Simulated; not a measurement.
Start from Na$_{2}$Te in the anti-fluorite structure (space group Fm-3m, No. 225; a = 7.2460 Å). Axes: x, y, z lie along the cube axes.

Calculations: PBEsol, no SOC.

Strains are applied to the cell and any free atomic positions relax.

One change was made to it. Results:

```tsv
quantity	base	after
shortest interatomic distance	3.138 Å	3.113 Å
valley order (the lowest conduction-band minima on the path, energy above the VBM, named in the base's zone)	Γ 2.02 eV; X along ⟨100⟩ 2.94 eV	Γ 1.95 eV; X along [001] 2.85 eV; X along [100] 2.87 eV
valence-band top at Γ (three highest levels, from the VBM)	0.00, 0.00, 0.00 eV	0.00, -0.07, -0.13 eV
```

Question: Name the change that was made.
(A) tensor shear ε_xy = +2.00 %
(B) tensor shear ε_xy = +0.29 %
(C) tensor shear ε_xy = +0.57 %
(D) tensor shear ε_xy = +0.86 %
(E) tensor shear ε_xy = +1.14 %

Answer: A, tensor shear ε_xy = +2.00 %. For comparison, the valley order in the other runs: tensor shear ε_xy = +0.86 % gives Γ 1.99 eV; X along [001] 2.91 eV; X along [100] 2.91 eV; tensor shear ε_xy = +1.14 % gives Γ 1.98 eV; X along [001] 2.89 eV; X along [100] 2.90 eV; tensor shear ε_xy = +0.29 % gives Γ 2.01 eV; X along [001] 2.93 eV; X along [100] 2.93 eV; tensor shear ε_xy = +0.57 % gives Γ 2.00 eV; X along [001] 2.92 eV; X along [100] 2.92 eV.

With Te present, leaving out spin-orbit coupling can change the band edges. The levels and masses belong to the bands next to the band gap. Whether these cells are dynamically stable was not tested.
